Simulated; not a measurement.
```xyz
23
Lattice="4.0609 0.0029 -0.1290 0.0001 4.0626 0.1224 0.8110 2.9138 28.0961" Properties=species:S:1:pos:R:3 pbc="T T T"
As     4.8390     2.9831     0.6397
As     3.0632     2.7555     8.1490
As     0.9326     4.8736     5.3957
As     3.2658     2.5624    13.9180
As     1.1409     4.6980    11.1460
Ga     2.9143     4.9208     3.8531
Ga     2.8565     2.9358     2.1741
Ga     3.1211     4.7451     9.6070
Ga     0.9838     2.8004     6.7446
Ga     3.5377     4.5530    15.3303
Ga     1.1772     2.6246    12.4798
F      3.3055     2.1159    19.6400
F      1.2756     4.1022    19.6603
F      1.0789     3.9649    16.4517
F      3.1948     1.3663    16.9591
F      3.5104     5.9869    25.6497
F      1.4811     3.9561    25.6074
F      1.3772     4.0474    22.6542
F      3.4116     2.0166    22.5737
Sr     3.3609     4.0902    21.1958
Sr     1.2257     2.0962    18.2405
Sr     3.5622     3.9113    27.0775
Sr     1.4323     6.0294    24.2877
```

The first 11 atoms are the substrate (GaAs-zb), the rest the film (SrF2).

Values marked by level come from PBE (plane waves to 420 eV, PAW); HSE06 (plane waves to 420 eV, PAW). Geometries and values that name no level are of the first. Spin–orbit coupling is left out; PBE gaps are too small against experiment. Its k-point mesh 6×6×1, Fermi–Dirac width 0.05 eV. HSE06 ran on meshes of its own (6×6×6); its edges and gaps are taken over the mesh and over extra points off it, mostly where PBE has its edges.

Problem. Describe the bonding at the interfaces.

Solution. A periodic stack without vacuum, SrF2 (0 0 1) on zinc-blende GaAs (0 0 1) (film strained to the substrate, started from cuts of the bulks and a machine-learned relaxation; metallic at this level, with no gap by band count; slabs As5Ga6 and F8Sr4, which can lie off the formulas): substrate slab As5Ga6, film F8Sr4, surface cells [[1, 0], [1, 1]] and [[1, 0], [1, 1]], film strained by -1.9 and -1.9 %, outermost planes Ga/Ga and F/Sr as cut, which need not be the usual terminations and can put a slab off its formula. The relaxed substrate is no longer the plain cut: at the interface with Sr, an As plane has moved outside the last Ga plane, so that Sr faces As there and two Ga planes lie next to each other beneath.
```
Property                                                                                                                                                      Value
--------------------------------------------------------------------------------  ---------------------------------------------------------------------------------
interface area                                                                                                                                              16.5 Å²
period                                                                                                                                                      28.01 Å
heights between the nearest atoms of the two slabs at the two interfaces                                                                            1.06 and 1.66 Å
As–Sr contacts across the interfaces within 1.22 times the sum of covalent radii                                                                     4, mean 3.32 Å
Ga–Sr contacts across the interfaces within 1.22 times the sum of covalent radii                                                                     3, mean 3.74 Å
F–Ga contacts across the interfaces within 1.22 times the sum of covalent radii                                                                      2, mean 1.98 Å
PBE gap of the stack on the mesh, by band count                                                    none or nearly none, so that the stack is metallic at this level
two interfaces                                                                                                               unlike (F–Ga at one, As–Sr at another)
spin-polarised check at this geometry                                                                                                       falls back to no moment
slope of the mean potential energy in the substrate                                                                                                 -15.8 MV/cm × e
band offsets                                                                      not given, since the film is too thin to average or its bulk reference is missing
```
